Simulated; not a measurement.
Results of r²SCAN (plane waves, PAW) for MgCO3 (R-3c, No. 167).

Numerical settings: plane-wave cutoff 560 eV, 10×10×10 k mesh, Fermi–Dirac smearing 0.01 eV, scalar-relativistic PAW data made under PBE.

Computed at the level's own relaxed cell.

### Question
What does this level give for the equilibrium lattice constant a, Γ–Γ gap and c axis length?

### Answer

- equilibrium lattice constant a = 4.636 Å
- Γ–Γ gap = 6.53 eV
- c axis length = 14.950 Å

Static lattice: no zero-point or thermal effects.

The result took about 100 core-seconds (a rough figure).

The program is a first-principles code.
